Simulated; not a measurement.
**Effect of Ta → Nb on TaC**

Take TaC in the rock salt structure (space group Fm-3m, No. 225; a = 4.463 Å) as the base.

The change: full substitution Ta → Nb; the structure is relaxed again.

The values are results of DFT with r2SCAN, PAW potentials and a 500 eV plane-wave cutoff, no spin-orbit coupling, earlier PAW set, not measurements. Γ-centred 18×18×18 mesh, Fermi–Dirac width 0.05 eV.

The volume per atom increases by 0.15 Å³, from 11.11 Å³ to 11.26 Å³ and the density decreases by 6.68 g/cm³ (14.42 g/cm³ → 7.74 g/cm³). The lattice parameter a increases by 0.019 Å to 4.482 Å and the space group stays Fm-3m (No. 225). The band gap stays zero.

Final structure:

```yaml
crystal:
  lattice:
    - [0.00000, 2.24109, 2.24109]
    - [2.24109, 0.00000, 2.24109]
    - [2.24109, 2.24109, 0.00000]
  atoms:
    - { symbol: C, position: [0.00000, 0.00000, 0.00000] }
    - { symbol: Nb, position: [0.50000, 0.50000, 0.50000] }
```

Cost of the whole job for the changed cell (relaxation, final SCF and bands): very roughly 60 core-seconds.

Stability against distortions was not tested. All final runs are without spin polarisation. An odd electron count without spin: NbC and TaC.
